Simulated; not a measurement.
Consider the formation energy of the neutral Pb_Si + V_Si in Si (diamond, Fd-3m). Reaction: 214 Si (diamond) + Pb (fcc) → cell A.

Cell A: a supercell of 216 sites of Si (diamond, Fd-3m) with one empty Si site amid 3 Si and the Pb; Pb on a Si site, shifted towards the empty one (3 Si at 2.73–2.74 Å); the closest two of these centres are 1.6 Å apart; spin state with PBE: net moment 2.0 μB a cell, k-point mesh 1×1×1.
```
CELL_PARAMETERS angstrom
     16.26314     0.00000     0.00000
      0.00000    16.26314     0.00000
      0.00000     0.00000    16.26314
ATOMIC_POSITIONS crystal
  Si 0.99975 0.99990 0.00006
  Si 0.08272 0.08335 0.08363
  Si 0.99911 0.16662 0.16686
  Si 0.08260 0.24984 0.25000
  Si 0.16620 0.99983 0.16672
  Si 0.24944 0.08315 0.25020
  Si 0.16619 0.16627 0.99996
  Si 0.24941 0.24988 0.08309
  Si 0.99921 0.99955 0.33329
  Si 0.08195 0.08227 0.41698
  Si 0.99911 0.16605 0.50013
  Si 0.08241 0.24927 0.58349
  Si 0.16639 0.99976 0.50011
  Si 0.24971 0.08318 0.58345
  Si 0.16452 0.16491 0.33313
  Si 0.24697 0.24784 0.41659
  Si 0.99999 0.99953 0.66660
  Si 0.08322 0.08300 0.74995
  Si 0.99985 0.16637 0.83328
  Si 0.08285 0.24986 0.91677
  Si 0.16654 0.99945 0.83311
  Si 0.24939 0.08269 0.91696
  Si 0.16649 0.16664 0.66673
  Si 0.24959 0.24921 0.75100
  Si 0.99900 0.33308 0.99967
  Si 0.08191 0.41686 0.08222
  Si 0.99924 0.49988 0.16626
  Si 0.08251 0.58339 0.24934
  Si 0.16439 0.33277 0.16469
  Si 0.24709 0.41607 0.24739
  Si 0.16647 0.50000 0.99988
  Si 0.24977 0.58333 0.08330
  Si 0.99942 0.33315 0.33340
  Si 0.08308 0.41621 0.41652
  Si 0.99997 0.49967 0.49982
  Si 0.08396 0.58243 0.58298
  Si 0.16576 0.33254 0.50031
  Si 0.25218 0.41516 0.58111
  Si 0.16571 0.49945 0.33223
  Si 0.25343 0.57942 0.41424
  Si 0.99986 0.33322 0.66665
  Si 0.08403 0.41639 0.74922
  Si 0.00020 0.49976 0.83298
  Si 0.08334 0.58317 0.91628
  Si 0.16641 0.33316 0.83346
  Si 0.24976 0.41661 0.91666
  Si 0.16840 0.49919 0.66500
  Si 0.25027 0.58263 0.74943
  Si 0.00000 0.66651 0.99972
  Si 0.08320 0.74995 0.08306
  Si 0.99995 0.83321 0.16661
  Si 0.08300 0.91642 0.25023
  Si 0.16645 0.66658 0.16665
  Si 0.24975 0.75046 0.24935
  Si 0.16663 0.83313 0.99969
  Si 0.24941 0.91671 0.08326
  Si 0.00001 0.66635 0.33348
  Si 0.08505 0.74796 0.41667
  Si 0.00089 0.83226 0.49986
  Si 0.08346 0.91606 0.58330
  Si 0.16983 0.66313 0.49986
  Si 0.25067 0.74903 0.58281
  Si 0.16675 0.83296 0.33346
  Si 0.24983 0.91649 0.41685
  Si 0.00052 0.66625 0.66631
  Si 0.08354 0.74961 0.74967
  Si 0.00004 0.83305 0.83316
  Si 0.08309 0.91649 0.91659
  Si 0.16680 0.66622 0.83281
  Si 0.24988 0.74966 0.91622
  Si 0.16696 0.83250 0.66620
  Si 0.24992 0.91600 0.74970
  Si 0.33298 0.00007 0.00042
  Si 0.41608 0.08405 0.08420
  Si 0.33251 0.16786 0.16792
  Si 0.41549 0.25219 0.25217
  Si 0.49948 0.00066 0.16722
  Si 0.58248 0.08425 0.25080
  Si 0.49952 0.16700 0.00073
  Si 0.58247 0.25058 0.08435
  Si 0.33290 0.99999 0.33353
  Si 0.41597 0.08333 0.41719
  Si 0.33275 0.16689 0.50027
  Si 0.41623 0.24814 0.58603
  Si 0.49966 0.00005 0.50027
  Si 0.58292 0.08334 0.58371
  Si 0.49870 0.16772 0.33440
  Si 0.58033 0.25280 0.41761
  Si 0.33307 0.99978 0.66673
  Si 0.41615 0.08249 0.75103
  Si 0.33305 0.16599 0.83417
  Si 0.41632 0.24992 0.91699
  Si 0.49987 0.99972 0.83385
  Si 0.58282 0.08347 0.91725
  Si 0.49999 0.16524 0.66850
  Si 0.58313 0.24998 0.75057
  Si 0.33294 0.33333 0.00010
  Si 0.41602 0.41704 0.08331
  Si 0.33297 0.50021 0.16693
  Si 0.41713 0.58608 0.24741
  Si 0.49882 0.33430 0.16771
  Si 0.58106 0.41767 0.25196
  Si 0.49977 0.50016 0.00015
  Si 0.58319 0.58376 0.08311
  Si 0.32590 0.33265 0.33277
  Si 0.41813 0.58012 0.58057
  Si 0.49948 0.33364 0.50713
  Si 0.58519 0.41676 0.58602
  Si 0.50071 0.50717 0.33252
  Si 0.58545 0.58617 0.41636
  Si 0.33272 0.33255 0.66772
  Si 0.41674 0.41635 0.75012
  Si 0.33335 0.49968 0.83332
  Si 0.41641 0.58327 0.91672
  Si 0.49979 0.33325 0.83382
  Si 0.58311 0.41670 0.91698
  Si 0.50076 0.50017 0.66779
  Si 0.58398 0.58352 0.75102
  Si 0.33312 0.66671 0.99992
  Si 0.41632 0.75133 0.08216
  Si 0.33322 0.83381 0.16630
  Si 0.41636 0.91685 0.25017
  Si 0.50031 0.66879 0.16466
  Si 0.58330 0.75054 0.24993
  Si 0.50005 0.83420 0.99954
  Si 0.58291 0.91733 0.08368
  Si 0.33362 0.66720 0.33234
  Si 0.41693 0.74993 0.41647
  Si 0.33346 0.83309 0.49976
  Si 0.41643 0.91652 0.58339
  Si 0.50064 0.66714 0.50016
  Si 0.58385 0.75056 0.58346
  Si 0.49994 0.83366 0.33336
  Si 0.58313 0.91691 0.41688
  Si 0.33372 0.66401 0.66447
  Si 0.41670 0.74856 0.74881
  Si 0.33329 0.83253 0.83265
  Si 0.41628 0.91663 0.91646
  Si 0.49990 0.66654 0.83348
  Si 0.58322 0.75026 0.91664
  Si 0.49984 0.83310 0.66660
  Si 0.58305 0.91659 0.75019
  Si 0.66641 0.00025 0.00031
  Si 0.74945 0.08369 0.08377
  Si 0.66596 0.16713 0.16730
  Si 0.74879 0.25056 0.25086
  Si 0.83289 0.00018 0.16679
  Si 0.91587 0.08343 0.25035
  Si 0.83294 0.16667 0.00029
  Si 0.91585 0.25019 0.08370
  Si 0.66607 0.00063 0.33374
  Si 0.74887 0.08418 0.41719
  Si 0.66490 0.16822 0.50060
  Si 0.74985 0.25010 0.58373
  Si 0.83285 0.00009 0.50019
  Si 0.91623 0.08286 0.58372
  Si 0.83245 0.16697 0.33376
  Si 0.91619 0.24989 0.41689
  Si 0.66650 0.99997 0.66689
  Si 0.74962 0.08337 0.75039
  Si 0.66635 0.16663 0.83398
  Si 0.74952 0.25014 0.91725
  Si 0.83313 0.99987 0.83345
  Si 0.91635 0.08331 0.91684
  Si 0.83313 0.16640 0.66692
  Si 0.91649 0.24989 0.75018
  Si 0.66606 0.33353 0.00074
  Si 0.74903 0.41697 0.08419
  Si 0.66531 0.50057 0.16784
  Si 0.74995 0.58364 0.25015
  Si 0.83240 0.33355 0.16724
  Si 0.91624 0.41668 0.25011
  Si 0.83290 0.50004 0.00043
  Si 0.91635 0.58364 0.08315
  Si 0.66534 0.33440 0.33437
  Si 0.74977 0.41706 0.41718
  Si 0.66626 0.50036 0.50021
  Si 0.74990 0.58339 0.58347
  Si 0.83304 0.33336 0.50023
  Si 0.91654 0.41660 0.58336
  Si 0.83308 0.50008 0.33348
  Si 0.91650 0.58322 0.41685
  Si 0.66800 0.33302 0.66851
  Si 0.75075 0.41688 0.75105
  Si 0.66707 0.49989 0.83412
  Si 0.75024 0.58364 0.91693
  Si 0.83334 0.33302 0.83390
  Si 0.91629 0.41667 0.91664
  Si 0.83335 0.50000 0.66672
  Si 0.91701 0.58318 0.74976
  Si 0.66675 0.66694 0.99993
  Si 0.74977 0.75036 0.08354
  Si 0.66649 0.83399 0.16678
  Si 0.74964 0.91722 0.25035
  Si 0.83325 0.66680 0.16663
  Si 0.91670 0.75006 0.25011
  Si 0.83328 0.83332 0.00000
  Si 0.91635 0.91674 0.08349
  Si 0.66833 0.66867 0.33304
  Si 0.75095 0.75121 0.41691
  Si 0.66697 0.83388 0.50003
  Si 0.75003 0.91677 0.58377
  Si 0.83330 0.66670 0.50010
  Si 0.91705 0.74968 0.58326
  Si 0.83368 0.83395 0.33319
  Si 0.91678 0.91635 0.41689
  Si 0.66652 0.66667 0.66678
  Si 0.75014 0.74999 0.74996
  Si 0.66667 0.83330 0.83324
  Si 0.74972 0.91675 0.91690
  Si 0.83353 0.66650 0.83313
  Si 0.91662 0.74994 0.91653
  Si 0.83356 0.83315 0.66657
  Si 0.91661 0.91649 0.75011
  Pb 0.38985 0.44376 0.44137
```

Reference: Si (diamond, Fd-3m), 216 atoms in the cell, the relaxed perfect crystal repeated, atoms not moved again, k-point mesh 1×1×1 on the run's own vectors.

Reference: Pb (fcc, Fm-3m), 1 atom in the cell, k-point mesh 20×20×20 on the run's own vectors. Conventional cell: a = 4.959 Å, b = 4.959 Å, c = 4.959 Å, α = 90.00°, β = 90.00°, γ = 90.00°.

All numbers come from an electronic-structure code, plane waves with PAW, its PAW set soft_1, cutoff 500 eV for the r2SCAN energies and 420 eV for the PBE relaxations and moment. The structures are at rest with PBE+D3(BJ), within the held lattices; other levels are single points on them. Neutral cells; Fermi-Dirac smearing of at most 0.10 eV in the solids, energies taken to zero width. The lattices are those relaxed with PBE+D3(BJ), so at other levels the solids can be strained, which adds to the spread. Larger cells are relaxed from a start prepared with the learned potential CHGNet till forces fall under 0.03 eV/Å, which some starts already meet. A dispersion term (D3(BJ), or D4 for r2SCAN) was computed beside these levels and is taken off wherever the name lacks it. Space groups of crystals are read within 0.01 Å. No zero-point or thermal terms. The structures are the rest points that the relaxations reached, not proven lowest. The runs are scalar-relativistic, without spin-orbit coupling. Spin states are those reached from the starting moments, not proven ground states. Values are for these cell sizes. Mesh and cell size may move defect energies by 0.1 eV or more.

Task: Estimate the value that r2SCAN+D4 returns for this input.

Result: 3.63 eV, for 214 Si (diamond) + Pb (fcc) → cell A.

Task: List the value at the remaining levels and say how far they part.

Result: 
```csv
Level,value (eV),less r2SCAN+D4
r2SCAN,3.68,0.05
```

The levels shown span 0.05 eV, from r2SCAN+D4 (3.63) to r2SCAN (3.68).
